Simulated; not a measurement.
A periodic model of amorphous Al30O33N8:

```
CELL_PARAMETERS angstrom
      9.57059    -0.20258    -0.01123
     -0.20258     9.42187     0.23571
     -0.01123     0.23571     9.34632
ATOMIC_POSITIONS crystal
  Al 0.50322 0.08133 0.16156
  Al 0.20800 0.16996 0.30532
  Al 0.84854 0.09061 0.44302
  Al 0.30248 0.23057 0.97006
  Al 0.10991 0.56769 0.74266
  Al 0.53800 0.22684 0.42161
  Al 0.05066 0.98316 0.14613
  Al 0.82139 0.21259 0.73230
  Al 0.65654 0.90485 0.80544
  Al 0.85852 0.65957 0.24976
  Al 0.87297 0.80074 0.65350
  Al 0.01026 0.99741 0.85480
  Al 0.86622 0.47027 0.94596
  Al 0.47560 0.12044 0.76771
  Al 0.35354 0.48929 0.20618
  Al 0.83542 0.80679 0.01120
  Al 0.10595 0.37353 0.07578
  Al 0.38485 0.56157 0.91363
  Al 0.14887 0.24510 0.65553
  Al 0.11545 0.95587 0.52754
  Al 0.38391 0.77216 0.64001
  Al 0.29786 0.81952 0.32689
  Al 0.12609 0.50244 0.40436
  Al 0.84026 0.17497 0.13420
  Al 0.64515 0.85431 0.45518
  Al 0.61814 0.42021 0.69662
  Al 0.25864 0.87168 0.84460
  Al 0.88680 0.46426 0.57380
  Al 0.56331 0.76498 0.14758
  Al 0.58137 0.57978 0.41472
  O  0.91322 0.04995 0.02198
  O  0.48950 0.43097 0.34032
  O  0.50865 0.51548 0.79307
  O  0.91517 0.34528 0.08948
  O  0.14957 0.92885 0.98404
  O  0.48239 0.72271 0.48554
  O  0.94671 0.12023 0.28091
  O  0.29344 0.21078 0.78018
  O  0.64956 0.04955 0.43753
  O  0.45086 0.89392 0.22049
  O  0.69715 0.50253 0.53646
  O  0.81584 0.61171 0.05858
  O  0.16288 0.17953 0.10088
  O  0.13457 0.94351 0.71979
  O  0.17887 0.96559 0.28822
  O  0.40283 0.16338 0.30145
  O  0.95119 0.63409 0.65917
  O  0.25226 0.62920 0.30455
  O  0.84178 0.25349 0.53881
  O  0.44988 0.12671 0.98297
  O  0.65175 0.85375 0.00425
  O  0.17191 0.14482 0.49742
  O  0.67309 0.09747 0.78483
  O  0.94602 0.54488 0.37464
  O  0.94463 0.81522 0.17062
  O  0.52451 0.26100 0.61151
  O  0.25506 0.83427 0.50997
  O  0.17824 0.37148 0.28073
  O  0.66437 0.17250 0.18052
  O  0.45056 0.62879 0.08839
  O  0.05190 0.49375 0.91581
  O  0.68348 0.80981 0.63827
  O  0.00133 0.17330 0.76715
  N  0.10921 0.43258 0.59594
  N  0.86415 0.86594 0.83005
  N  0.44322 0.92090 0.76211
  N  0.92468 0.92567 0.50753
  N  0.68244 0.72128 0.30490
  N  0.29917 0.41432 0.02745
  N  0.79109 0.39386 0.78226
  N  0.27144 0.67813 0.79085
```

Methods: PBE, scalar-relativistic without spin-orbit coupling; r2SCAN, scalar-relativistic without spin-orbit coupling; HSE06, scalar-relativistic without spin-orbit coupling. Neutral PBE cell, relaxed on the zone centre alone; its pressure and energy then come from this sampling: a 2×2×2 Γ-centred mesh; Fermi-Dirac width 0.02 eV; no spin polarisation. Exact exchange is cut at the faces of this 9 Å cell, which leaves hybrid gaps a finite-size error.

It comes from a melt-quench run on a machine-learned potential (CHGNet), relaxed afterwards by DFT. O and N atoms were pushed apart during the dynamics, to hinder bonds among them. The hot cell started wider than the set density and was brought back towards it in steps. It is the lowest in DFT energy of 2 quenches. It is a model cell: composition and starting density were chosen by hand, and all elements were melted together. No dispersion term was used. A short ab initio anneal came between quench and relaxation. The simulated quench is rapid and tends to freeze in more defects than a deposited or slowly cooled glass has. Values belong to this one cell and scatter from quench to quench. The volume was held where the preparation left it and the shape relaxed.

**Question.** Give the pressure and the spacing of the highest filled and lowest empty levels.

**Answer.** 
```json
{
 "Pressure on a 2×2×2 Γ-centred mesh": "-2.74 GPa",
 "Largest force and stress component on that mesh (the relaxation ran on the zone centre alone)": "0.05 eV/Å and 2.7 GPa",
 "Level gap on a 2×2×2 Γ-centred mesh (PBE)": "2.27 eV",
 "Level gap at the zone centre (PBE)": "2.25 eV",
 "Level gap at the zone centre (r2SCAN)": "2.74 eV",
 "Level gap at the zone centre (HSE06)": "3.59 eV",
 "Distance between the nearest levels spread over more than a fifth of the atoms or a third of the atoms of their main element (six at least) (PBE, zone centre)": "3.01 eV"
}
```

**Question.** At PBE and the zone centre, how localised are the states just below and above the Fermi level (participation number: the atoms over which a state spreads)?

**Answer.** The highest filled state is spread over 2.2 atoms' worth, largest on N67, with weights by element (charge in smoothed Voronoi cells) N 0.74, O 0.14, Al 0.12. The lowest empty state is spread over 45.9 atoms' worth, largest on Al6, with weights by element (charge in smoothed Voronoi cells) O 0.47, Al 0.44, N 0.09.

At PBE the levels at the filled edge of the gap are localised (band-tail or defect states), and the nearest spread-out levels lie 3.0 eV apart at the zone centre.

Bonds are counted up to Al-Al 2.66 Å, Al-O 2.24 Å, Al-N 2.38 Å, O-O 1.58 Å, O-N 1.64 Å, N-N 1.70 Å. Two cations that share two anions don't count as bonded, nor two that share one unless they lie closer than Al-Al 2.59 Å.

Added carriers, by PBE, scalar-relativistic without spin-orbit coupling on the zone centre alone. Charged cells keep the cell fixed and stand in a uniform background, with no image correction, at a width of 0.01 eV; where the count is odd the moment is locked at 1 μB, unless the neutral cell bore moments. Each starts from the undistorted neutral geometry alone. PBE's self-interaction favours spread-out carriers, so it can miss traps that a hybrid finds.

**Question.** What happens at PBE when the cell takes an extra electron and the atoms relax?

**Answer.** Relaxation lowers the charged cell by 0.04 eV. The largest moves are O59 0.05 Å, O32 0.04 Å, O48 0.03 Å, Al6 0.03 Å. The level that holds the added charge spreads over 36.6 atoms' worth, most on Al6 (weight 0.11): a carrier spread over the cell. No bond crosses its cut-off with a change of over 0.15 Å (metal-metal contacts aside). Made neutral again at that geometry, the cell lies +0.06 eV from the neutral start.

**Question.** What happens at PBE when the cell takes a hole and the atoms relax?

**Answer.** Relaxation lowers the charged cell by 0.54 eV. The largest moves are N67 0.21 Å, Al20 0.18 Å, Al25 0.18 Å, O33 0.15 Å. The level that was emptied spreads over 2.1 atoms' worth, most on N67 (weight 0.68): a localised (trapped) carrier, which neighbours of that atom can share. No bond crosses its cut-off with a change of over 0.15 Å (metal-metal contacts aside). Made neutral again at that geometry, the cell lies +0.74 eV from the neutral start.
